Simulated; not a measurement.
We consider L1₂ (Cu3Au-type) Ni₃Al, described by r²SCAN+rVV10 (plane waves, PAW).

Run with plane-wave cutoff 560 eV, 16×16×16 k mesh, Fermi–Dirac smearing 0.05 eV, spin-polarised with parallel moments, scalar-relativistic PAW data made under PBE.

Pressure at four volumes; x = ln(V/10.868 Å³). One pressure is withheld.

```csv
V (Å³/atom),x,P (GPa)
10.216,-0.0619,14.80
10.868,0.0000,0.00
11.303,0.0392,-7.43
11.520,0.0583,?
```

Question: Pass a parabola P(x) through the three rows shown, estimate the bulk modulus and its pressure derivative near zero pressure, and predict the withheld pressure.

Answer: Slopes between the rows: (0.00 − (14.80))/(0.0000 − (-0.0619)) = -239.10 and (-7.43 − (0.00))/(0.0392 − (0.0000)) = -189.54 GPa. Their difference over the span 0.1011 is c = 49.56/0.1011 = 490.2 GPa, so P(x) = 14.80 + (-239.10)(x − (-0.0619)) + 490.2 (x − (-0.0619))(x − (0.0000)). At the middle row B = −dP/dx = −[-239.10 + 490.2 × 0.0619] = 208.8 GPa, and B′ = dB/dP = 2c/B = 4.7. At x = 0.0583 the parabola gives -10.50 GPa; the run gives -10.57 GPa. The Birch–Murnaghan fit to the energies at all volumes has B0 = 207 GPa and B′ = 4.6.

Measured, for comparison: bulk modulus 174 GPa (temperature not stated, no zero-point or thermal correction; as tabulated in Zarkevich et al. (2023), arXiv:2304.06869). Computed (rounded) less measured: bulk modulus +19 %.

The program is a first-principles code.
